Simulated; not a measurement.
Defect: interstitial H in zinc-blende ZnTe, charge state +1. The step: several atoms move together, H the farthest; the atom moves 2.17 Å along (0.24, 0.25, 0.02) of the unit cell; the moving atom starts with neighbours Te at 1.70; Zn at 2.05 Å and ends with Te at 1.71; Zn at 1.98 Å. A PBE band (plane-wave PAW, one k-point at (0.250, 0.250, 0.250), 64 host sites, 27 SCF runs with any check of the saddle's order, static, no finite-size correction) gives a forward barrier of 0.38 eV. The saddle point's order was not checked. The charge state is imposed; whether it is stable for some Fermi level was not computed. Sites that were not tried may lie lower.

Single points at the band's start and saddle point can refine it. Rough cost of one point, in units of the band's mean SCF on the same machine:

| Level | Cost of one point |
|---|---|
| PBE, a 2×2×2 k-point mesh shifted by half a step | about 5 |
| r2SCAN at 500 eV, one k-point at (0.250, 0.250, 0.250) | about 2 |

**Question.** Which of these move the barrier by more than 0.1 eV, and how far does each move it?

**Answer.** Not one does. PBE, a 2×2×2 k-point mesh shifted by half a step: -0.02 eV; r2SCAN at 500 eV, one k-point at (0.250, 0.250, 0.250): +0.02 eV. Each functional is compared with PBE at the same k-points.

The program is a first-principles code.
